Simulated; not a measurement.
SiO2: alloy series

Take SiO₂ in the rutile structure (space group P4_2/mnm, No. 136) as the base.

```xyz
6
Lattice="4.2362 0.0000 0.0000 0.0000 4.2362 0.0000 0.0000 0.0000 2.6905" Properties=species:S:1:pos:R:3 pbc="T T T"
Si     2.1181     2.1181     1.3452
Si     0.0000     0.0000     0.0000
O      3.4185     3.4185     1.3452
O      1.3004     2.9357     0.0000
O      2.9357     1.3004     0.0000
O      0.8176     0.8176     1.3452
```

The other end (x = 1) is SiS₂ in the rutile structure (space group P4_2/mnm, No. 136; a hypothetical phase, not in the database extracts checked; made of chains): 18.19 Å³/atom, gap zero; this end may not be an ambient phase.

S replaces a fraction x of O; each row is one arrangement (x, atoms in the cell, starting space group or random), fully relaxed.

Computed with PBE/PAW, spin-orbit coupling left out.

Notes on the quantities. mixing energy: to 0.01 eV only: unlike meshes or grids; against an end that may be hypothetical; gap character: in this cell's own zone, which can be folded.

| case | mixing energy | band gap | density | gap character |
|---|---|---|---|---|
| base | – | 5.04 eV | 4.13 g/cm³ | direct at Γ |
| x(S) = 0.375, 12 atoms, Pm | +0.21 eV/atom | 1.08 eV | 2.63 g/cm³ | indirect, A → Γ |
| x(S) = 0.5, 12 atoms, P1 | -0.08 eV/atom | 1.86 eV | 2.17 g/cm³ | direct at Γ |
| x(S) = 0.5, 12 atoms, Pm | +0.25 eV/atom | 0.65 eV | 2.72 g/cm³ | direct at Γ |
| x(S) = 0.5, 12 atoms, P2_1/c | -0.04 eV/atom | 3.99 eV | 1.86 g/cm³ | indirect, k = (0.200, 0.400, -0.167) in the run's primitive reciprocal basis → B |
| x(S) = 0.625, 12 atoms, Pm | +0.23 eV/atom | 0.87 eV | 2.75 g/cm³ | indirect, k = (0, 0.091, 1/3) in the run's primitive reciprocal basis → Y₂–Γ (75 % along) |
| x(S) = 0.625, 12 atoms, Pmm2 | +0.36 eV/atom | 0.37 eV | 2.38 g/cm³ | indirect, Z–U (33 % along) → X |
| x(S) = 0.75, 12 atoms, Cc | +0.02 eV/atom | 1.68 eV | 2.14 g/cm³ | indirect, Γ → k = (0.429, 0.429, -1/2) in the run's primitive reciprocal basis |

Each cell is one ordered arrangement of few atoms, which overstates ordering effects compared with a random alloy. No phonon test of stability was made. All final runs are without spin polarisation. Under x(S) = 0.375, 12 atoms, Pm, x(S) = 0.5, 12 atoms, Pm and x(S) = 0.625, 12 atoms, Pm and more the cell changed shape so far that it is another structure. The zero or small gap of SiS2 can change with the level of theory. k-point labels follow each cell's own Brillouin zone.
